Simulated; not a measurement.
TiO2, response to strain and stress

Start from TiO2 in the rutile structure (space group P4_2/mnm, No. 136; a = 4.643 Å, c = 2.964 Å). Axes: x, y, z lie along a, b, c of the conventional cell.

Atoms relax in every strained cell; under biaxial strain the out-of-plane vector relaxes, under stress the whole cell.

Computed with DFT with PBE, PAW potentials and a 420 eV plane-wave cutoff, spin-orbit coupling left out.

Q: Only one of these changes the space group of the base. Which?
A. isotropic strain +5.44 %
B. biaxial strain −1.19 %, plane normal [001]
C. strain tensor (xx, yy, zz, yz, xz, xy) = (−0.50, +0.12, −0.77, +0.07, +1.35, +0.62) %
D. isotropic strain −1.57 %

A: C, strain tensor (xx, yy, zz, yz, xz, xy) = (−0.50, +0.12, −0.77, +0.07, +1.35, +0.62) %. Computed: isotropic strain −1.57 %: P4_2/mnm (No. 136); biaxial strain −1.19 %, plane normal [001]: P4_2/mnm (No. 136); isotropic strain +5.44 %: P4_2/mnm (No. 136); strain tensor (xx, yy, zz, yz, xz, xy) = (−0.50, +0.12, −0.77, +0.07, +1.35, +0.62) %: P-1 (No. 2)

Relaxations can't break the symmetry they start with, and stability was not tested. So far from ambient conditions the real material may have changed phase. Run without spin polarisation: TiO2.
